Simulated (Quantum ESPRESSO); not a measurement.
Output of a Quantum ESPRESSO run (abridged):

```
     G-vector sticks info
     --------------------
     sticks:   dense  smooth     PW     G-vecs:    dense   smooth      PW
     Sum        1179     937    289                25649    18429    3099

     bravais-lattice index     =            7
     lattice parameter (alat)  =       8.1558  a.u.
     unit-cell volume          =     537.7648 (a.u.)^3
     number of atoms/cell      =            4
     number of atomic types    =            2
     number of electrons       =        19.00
     number of Kohn-Sham states=           14
     kinetic-energy cutoff     =      40.0000  Ry
     charge density cutoff     =     200.0000  Ry
     scf convergence threshold =      1.0E-10
     mixing beta               =       0.3000
     number of iterations used =            8  plain     mixing
     Exchange-correlation= SLA  PW   PSX  PSC
                           (   1   4  10   8   0   0   0)

     crystal axes: (cart. coord. in units of alat)
               a(1) = (   0.500000  -0.500000   0.991274 )
               a(2) = (   0.500000   0.500000   0.991274 )
               a(3) = (  -0.500000  -0.500000   0.991274 )

     reciprocal axes: (cart. coord. in units 2 pi/alat)
               b(1) = (  1.000000 -1.000000  0.000000 )
               b(2) = (  0.000000  1.000000  0.504401 )
               b(3) = ( -1.000000  0.000000  0.504401 )

     ./li_pbesol_v1.4.uspp.F.UPF
     Pseudo is Ultrasoft, Zval =  3.0
     Using radial grid of  751 points,  5 beta functions with:
     Q(r) pseudized with 10 coefficients,  rinner =    1.150   1.150   1.150

     ./mg_pbesol_v1.4.uspp.F.UPF
     Pseudo is Ultrasoft, Zval = 10.0
     Using radial grid of  821 points,  7 beta functions with:
     Q(r) pseudized with  8 coefficients,  rinner =    1.200   1.200   1.200
                                                       1.200   1.200

     atomic species   valence    mass     pseudopotential
     Li                3.00     6.94000     Li( 1.00)
     Mg               10.00    24.30500     Mg( 1.00)

     16 Sym. Ops., with inversion, found

   Cartesian axes

     site n.     atom                  positions (alat units)
         1        Li     tau(   1) = (   0.0000000   0.0000000   0.9912740  )
         2        Li     tau(   2) = (   0.0000000   0.5000000   0.4956370  )
         3        Li     tau(   3) = (  -0.5000000   0.0000000   0.4956370  )
         4        Mg     tau(   4) = (   0.0000000   0.0000000   0.0000000  )

     number of k points=   126  Fermi-Dirac smearing, width (Ry)=  0.0037

     Number of k-points >= 100: set verbosity='high' to print them.

     Dense  grid:    25649 G-vectors     FFT dimensions: (  45,  45,  45)

     Smooth grid:    18429 G-vectors     FFT dimensions: (  40,  40,  40)

     Initial potential from superposition of free atoms

     starting charge      17.3473, renormalised to      19.0000

     Self-consistent Calculation

     iteration #  1     ecut=    40.00 Ry     beta= 0.30
     Davidson diagonalization with overlap
     ethr =  1.00E-02,  avg # of iterations =  3.3

     total energy              =    -168.38276201 Ry
     estimated scf accuracy    <       1.90747759 Ry

     iteration #  2     ecut=    40.00 Ry     beta= 0.30
     Davidson diagonalization with overlap
     ethr =  1.00E-02,  avg # of iterations =  2.0

     total energy              =    -168.14634986 Ry
     estimated scf accuracy    <       0.47978647 Ry

     iteration #  3     ecut=    40.00 Ry     beta= 0.30
     Davidson diagonalization with overlap
     ethr =  2.53E-03,  avg # of iterations =  2.0

     total energy              =    -168.23279967 Ry
     estimated scf accuracy    <       0.02108043 Ry

   [... 7 blocks of this kind left out ...]

     iteration # 11     ecut=    40.00 Ry     beta= 0.30
     Davidson diagonalization with overlap
     ethr =  8.24E-12,  avg # of iterations =  3.3

     total energy              =    -168.23654378 Ry
     estimated scf accuracy    <          2.1E-09 Ry

     iteration # 12     ecut=    40.00 Ry     beta= 0.30
     Davidson diagonalization with overlap
     ethr =  8.24E-12,  avg # of iterations =  2.0

     End of self-consistent calculation

     Number of k-points >= 100: set verbosity='high' to print the bands.

     the Fermi energy is     2.2693 ev

!    total energy              =    -168.23654378 Ry
     estimated scf accuracy    <          7.5E-11 Ry
     smearing contrib. (-TS)   =      -0.00118052 Ry
     internal energy E=F+TS    =    -168.23536326 Ry

     The total energy is F=E-TS. E is the sum of the following terms:
     one-electron contribution =    -147.97443281 Ry
     hartree contribution      =      67.43314528 Ry
     xc contribution           =     -26.43172808 Ry
     ewald contribution        =     -61.26234765 Ry

     convergence has been achieved in  12 iterations

     Forces acting on atoms (cartesian axes, Ry/au):

     atom    1 type  1   force =    -0.00000000    0.00000000    0.00000000
   [... zero for the other atoms too ...]

     Total force =     0.000000     Total SCF correction =     0.000000

          total   stress  (Ry/bohr**3)                   (kbar)     P=        0.90
   0.00000617   0.00000000   0.00000000            0.91        0.00        0.00
   0.00000000   0.00000617  -0.00000000            0.00        0.91       -0.00
   0.00000000  -0.00000000   0.00000608            0.00       -0.00        0.89

   JOB DONE.
```

What input produced this log?

Other spellings and defaults could give the same log, and not every line can be read from it. The input that was run (DFT, PBEsol, plane waves, GBRV 1.5 ultrasoft (PBESOL) pseudopotentials):

```fortran
&CONTROL
    calculation = 'scf'
    prefix = 'pwscf'
    outdir = './tmp'
    pseudo_dir = './'
    tprnfor = .true.
    tstress = .true.
/
&SYSTEM
    ibrav = 7
    celldm(1) = 8.1557933922
    celldm(3) = 1.982548090068
    nat = 4
    ntyp = 2
    ecutwfc = 40
    ecutrho = 200
    occupations = 'smearing'
    smearing = 'fd'
    degauss = 0.0036749
/
&ELECTRONS
    conv_thr = 1.0d-10
    mixing_beta = 0.3
/
ATOMIC_SPECIES
Li     6.9400  li_pbesol_v1.4.uspp.F.UPF
Mg    24.3050  mg_pbesol_v1.4.uspp.F.UPF
ATOMIC_POSITIONS {alat}
Li    0.0000000000    0.0000000000    0.9912740450
Li    0.0000000000    0.5000000000    0.4956370225
Li   -0.5000000000    0.0000000000    0.4956370225
Mg    0.0000000000    0.0000000000    0.0000000000
K_POINTS {automatic}
11 11 11  0 0 0
```

The starting cell comes from a database of computed structures (which also holds hypothetical and non-ambient phases and stackings), without a prior relaxation at this level.
